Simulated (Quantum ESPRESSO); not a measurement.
Quantum ESPRESSO run on Li2SiSnS4 (I-42m, 8 atoms in the cell): self-consistent single point.

Level of theory: PBEsol, GBRV 1.5 ultrasoft (PBESOL) pseudopotentials (plane waves; Quantum ESPRESSO).

```xyz
8
Lattice="-3.2352 3.2352 3.8644 3.2352 -3.2352 3.8644 3.2352 3.2352 -3.8644" Properties=species:S:1:pos:R:3 pbc="T T T"
Li     3.2352     0.0000     1.9322
Li     0.0000     3.2352     1.9322
Si     0.0000     0.0000     3.8644
Sn     0.0000     0.0000     0.0000
S      1.9930     1.9930     1.2235
S     -1.2423     1.2423     2.6409
S      1.2423     1.2423     5.0879
S      1.2423    -1.2423     2.6409
```

Reference input (self-consistent single point, DFT, PBEsol, plane waves, GBRV 1.5 ultrasoft (PBESOL) pseudopotentials): ecutwfc = 40 Ry; ecutrho = 200 Ry; occupations = fixed; K_POINTS = automatic 7 7 7 1 1 1; nbnd = 28; conv_thr = 1e-10 Ry; mixing_beta = 0.3. This run's input differs from it in these lines:

```diff
@@ -18,3 +18,3 @@
 &electrons
-    conv_thr = 1e-10
+    conv_thr = 7.3e-03
     mixing_beta = 0.3
```

The program printed (abridged):

```
     Self-consistent Calculation

     iteration #  1     ecut=    40.00 Ry     beta= 0.30

     total energy              =    -293.72919429 Ry
     estimated scf accuracy    <       0.66179710 Ry

     iteration #  2     ecut=    40.00 Ry     beta= 0.30

     total energy              =    -293.74399398 Ry
     estimated scf accuracy    <       0.13923150 Ry

     iteration #  3     ecut=    40.00 Ry     beta= 0.30

     total energy              =    -293.78553413 Ry
     estimated scf accuracy    <       0.01746238 Ry

     iteration #  4     ecut=    40.00 Ry     beta= 0.30
     End of self-consistent calculation

     highest occupied, lowest unoccupied level (ev):     4.8980    6.7508

!    total energy              =    -293.78653044 Ry
     estimated scf accuracy    <       0.00447069 Ry

     convergence has been achieved in   4 iterations

     Forces acting on atoms (cartesian axes, Ry/au):

     atom    1 type  1   force =     0.00000000    0.00000000    0.00000000
     atom    2 type  1   force =     0.00000000    0.00000000    0.00000000
     atom    3 type  2   force =     0.00000000    0.00000000   -0.00000000
     atom    4 type  3   force =    -0.00000000   -0.00000000    0.00000000
     atom    5 type  4   force =     0.00025419    0.00025419    0.00347890
     atom    6 type  4   force =     0.00025419   -0.00025419   -0.00347890
   [... lines left out ...]
     Total force =     0.006995     Total SCF correction =     0.043469
   [... lines left out ...]
     SCF correction compared to forces is large: reduce conv_thr to get better values

          total   stress  (Ry/bohr**3)                   (kbar)     P=     -164.73
  -0.00112298   0.00000000   0.00000000         -165.20        0.00        0.00
   0.00000000  -0.00112298   0.00000000            0.00     -165.20        0.00
   0.00000000   0.00000000  -0.00111354            0.00        0.00     -163.81

   JOB DONE.
```

The run met its very loose threshold in 4 iterations, so its density is not well converged. Against the reference run the free energy rises by 1.9 meV/atom, the pressure goes from -2.06 to -16.47 GPa, the largest force goes from 0.052 to 0.090 eV/Å and the gap on the mesh goes from 1.821 to 1.853 eV. The full log also holds: “SCF correction compared to forces is large: reduce conv_thr to get better values”.

The starting cell comes from a database of computed structures (which also holds hypothetical and non-ambient phases and stackings), without a prior relaxation at this level. The pressure of about -16 GPa comes mostly from the loose conv_thr and says little about the cell's distance from its equilibrium volume; the tightly converged reference run gives -2.06 GPa. The shifted mesh does not hold Γ, so a gap read on it misses any band edge there.

Cost on one core of a shared machine: roughly 40 s.
